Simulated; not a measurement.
## BAs: response to strain

The reference is BAs in the zinc blende structure (space group F-43m, No. 216).

```
BAs
1.0
    0.00000     2.39193     2.39193
    2.39193     0.00000     2.39193
    2.39193     2.39193     0.00000
B As
1 1
Cartesian
  0.00000   0.00000   0.00000
  1.19596   1.19596   1.19596
```

Cartesian axes are those of the cell as printed.

Strains are applied to the cell and any free atomic positions relax.

Computed with r2SCAN (plane waves to 500 eV, PAW, scalar-relativistic without spin-orbit coupling).

Candidates:
(a) tensor shear ε_xy = +0.29 %
(b) tensor shear ε_xy = +1.71 %
(c) tensor shear ε_xy = +1.43 %

Notes on the quantities. energy relative to the base: free energy F.

Q: Order them by energy relative to the base, highest first.

A: (b) tensor shear ε_xy = +1.71 % (+7.9 meV/atom), (c) tensor shear ε_xy = +1.43 % (+5.5 meV/atom), (a) tensor shear ε_xy = +0.29 % (+0.2 meV/atom)

Stability against distortions was not tested.

The program is a quantum-chemistry and plane-wave code.
